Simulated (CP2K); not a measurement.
**Input and output of a self-consistent single point for MoTe2 (P1, 6 atoms in the cell) (CP2K)**

Method of the run: PBE, GPW, DZVP-MOLOPT-SR-GTH basis, GTH-PBE potentials (GTH_POTENTIALS) run with CP2K.

Input:

```
&GLOBAL
  PROJECT scf
  RUN_TYPE ENERGY_FORCE
  PRINT_LEVEL LOW
&END GLOBAL
&FORCE_EVAL
  METHOD Quickstep
  STRESS_TENSOR ANALYTICAL
  &DFT
    BASIS_SET_FILE_NAME BASIS_MOLOPT
    POTENTIAL_FILE_NAME GTH_POTENTIALS
    &QS
      METHOD GPW
      EPS_DEFAULT 1E-11
    &END QS
    &MGRID
      CUTOFF 500
      REL_CUTOFF 60
      NGRIDS 5
    &END MGRID
    &SCF
      SCF_GUESS ATOMIC
      EPS_SCF 1E-6
      MAX_SCF 100
      ADDED_MOS 9
      &DIAGONALIZATION
        ALGORITHM STANDARD
      &END DIAGONALIZATION
      &MIXING
        METHOD BROYDEN_MIXING
        ALPHA 0.4
        NBUFFER 12
        BETA 1
      &END MIXING
      &SMEAR ON
        METHOD FERMI_DIRAC
        ELECTRONIC_TEMPERATURE [K] 116.05
      &END SMEAR
    &END SCF
    &KPOINTS
      SCHEME MONKHORST-PACK 5 5 1
    &END KPOINTS
    &XC
      &XC_FUNCTIONAL PBE
      &END XC_FUNCTIONAL
    &END XC
    &PRINT
      &MO
        EIGENVALUES T
        OCCUPATION_NUMBERS T
        NDIGITS 8
        FILENAME mo
        &EACH
          QS_SCF 0
        &END EACH
        ADD_LAST NUMERIC
      &END MO
      &MULLIKEN OFF
      &END MULLIKEN
    &END PRINT
  &END DFT
  &SUBSYS
    &CELL
      A 3.52000000 0.00000000 0.00000000
      B -1.75999900 3.04840900 0.00000000
      C 0.00000000 0.00000000 13.96000000
      PERIODIC XYZ
    &END CELL
    &COORD
      SCALED
      Te       0.33972500     0.64365600     0.87762400
      Te       0.68308400     0.35618100     0.38375100
      Te       0.67248300     0.33390500     0.12378100
      Te       0.31316500     0.64052500     0.62159200
      Mo       0.32263300     0.64888700     0.24832200
      Mo       0.66891100     0.37684600     0.74493100
    &END COORD
    &KIND Te
      BASIS_SET DZVP-MOLOPT-SR-GTH
      POTENTIAL GTH-PBE-q6
    &END KIND
    &KIND Mo
      BASIS_SET DZVP-MOLOPT-SR-GTH
      POTENTIAL GTH-PBE-q14
    &END KIND
  &END SUBSYS
  &PRINT
    &FORCES ON
    &END FORCES
    &STRESS_TENSOR ON
    &END STRESS_TENSOR
  &END PRINT
&END FORCE_EVAL
```

Output (repeated stretches shortened):

```
 GLOBAL| Method name                                                        CP2K
 GLOBAL| Project name                                                        scf
 GLOBAL| Run type                                                   ENERGY_FORCE

 TOTAL NUMBERS AND MAXIMUM NUMBERS

  Total number of            - Atomic kinds:                                   2
                             - Atoms:                                          6
                             - Shell sets:                                     6
                             - Shells:                                        36
                             - Primitive Cartesian functions:                 34
                             - Cartesian basis functions:                    118
                             - Spherical basis functions:                    104

  Maximum angular momentum of- Orbital basis functions:                        3
                             - Local part of the GTH pseudopotential:          2
                             - Non-local part of the GTH pseudopotential:      4

 SCF PARAMETERS         Density guess:                                    ATOMIC
                        max_scf:                                             100
                        max_diis:                                              4
                        eps_scf:                                        1.00E-06
                        eps_diis:                                       1.00E-01
                        eps_eigval:                                     1.00E-05
                        level_shift [a.u.]:                             0.000000
                        added MOs                                         9    0
                        Mixing method:                            BROYDEN_MIXING
                                                charge density mixing in g-space
                        Smear method:                                FERMI_DIRAC
                        Electronic temperature [K]:                        116.0
                        Electronic temperature [a.u.]:                  3.68E-04
                        Accuracy threshold:                             1.00E-10
                        No outer SCF

 Extrapolation method: initial_guess

 Number of electrons:                                                         52
 Number of occupied orbitals:                                                 26
 Number of molecular orbitals:                                                35

 Number of orbital functions:                                                104
 Number of independent orbital functions:                                    104

 SCF WAVEFUNCTION OPTIMIZATION

  Step     Update method      Time    Convergence         Total energy    Change
     1 NoMix/Diag. 0.40E+00      -     2.12707522      -169.9533117057 -1.70E+02
     2 Broy./Diag. 0.40E+00      -     0.21016510      -172.4679271087 -2.51E+00
     3 Broy./Diag. 0.40E+00      -     0.03542973      -169.2597273618  3.21E+00
     4 Broy./Diag. 0.40E+00      -     0.02931685      -169.1457004267  1.14E-01
     5 Broy./Diag. 0.40E+00      -     0.00679356      -169.0371277851  1.09E-01
     6 Broy./Diag. 0.40E+00      -     0.00390120      -169.1383524924 -1.01E-01
     7 Broy./Diag. 0.40E+00      -     0.00077894      -169.1202826780  1.81E-02
   [... 4 lines left out ...]
    12 Broy./Diag. 0.40E+00      -     0.00001091      -169.1343238244  2.28E-04
    13 Broy./Diag. 0.40E+00      -     0.00000433      -169.1343608061 -3.70E-05
    14 Broy./Diag. 0.40E+00      -     0.00000216      -169.1343200356  4.08E-05
    15 Broy./Diag. 0.40E+00      -     0.00000111      -169.1343224209 -2.39E-06
    16 Broy./Diag. 0.40E+00      -     0.00000044      -169.1343225061 -8.52E-08

  *** SCF run converged in    16 steps ***

  Electronic density on regular grids:        -52.0000000000        0.0000000000
  Core density on regular grids:               51.9999999992       -0.0000000008
  Total charge density on r-space grids:       -0.0000000008
  Total charge density g-space grids:          -0.0000000008

  Overlap energy of the core charge distribution:               0.00000000065177
  Self energy of the core charge distribution:               -327.81183244679744
  Core Hamiltonian energy:                                     72.74073572764374
  Hartree energy:                                             109.13291556541832
  Exchange-correlation energy:                                -23.19614135298214
  Electronic entropic energy:                                  -0.00000000000001
  Fermi energy:                                                 0.30436464013422

  Total energy:                                              -169.13432250606579
  Total energy (extrapolated to T->0):                       -169.13432250606579

 ENERGY| Total FORCE_EVAL ( QS ) energy [hartree]           -169.134325201524547

 FORCES| Atomic forces [hartree/bohr]
 FORCES|   Atom     x               y               z               |f|
 FORCES|      1 -1.90023908E-02  2.47038678E-02  7.04243606E-03   3.19525875E-02
 FORCES|      2 -3.15887996E-03 -1.32720696E-02 -9.73450184E-03   1.67596802E-02
 FORCES|      3 -4.34834215E-03 -9.59443419E-03 -2.14533111E-02   2.38999122E-02
 FORCES|      4 -8.20291236E-03  3.14387168E-02 -3.38209661E-02   4.68992370E-02
 FORCES|      5  7.22381564E-03  2.28864161E-02  2.99477675E-02   3.83776020E-02
 FORCES|      6  2.74943658E-02 -5.61572490E-02  2.80183163E-02   6.85171716E-02
 FORCES| Sum     5.65609974E-06  5.24795819E-06 -2.59179865E-07
 FORCES| Total atomic force                                       7.72008444E-06

 STRESS| Analytical stress tensor [bar]
 STRESS|                        x                   y                   z
 STRESS|      x        8.64344428838E+04  -4.47638553843E+03  -9.81088455234E+03
 STRESS|      y       -4.47638553843E+03   3.23185284414E+04  -8.39598283599E+03
 STRESS|      z       -9.81088455234E+03  -8.39598283599E+03   7.98969124558E+04
 STRESS| 1/3 Trace                                             6.62166279270E+04
```

The run converged in 16 iterations.

The starting cell has typed, rounded lattice constants, without a prior relaxation at this level. Its atoms were displaced at random from the sites of space group no. 194. Values carry the incompleteness of an atom-centred basis. With a pressure of about 7 GPa the cell is away from its equilibrium volume at this level. Forces in this geometry exceed 1 eV/Å.

Cost on one core of a shared machine: roughly 3 min.
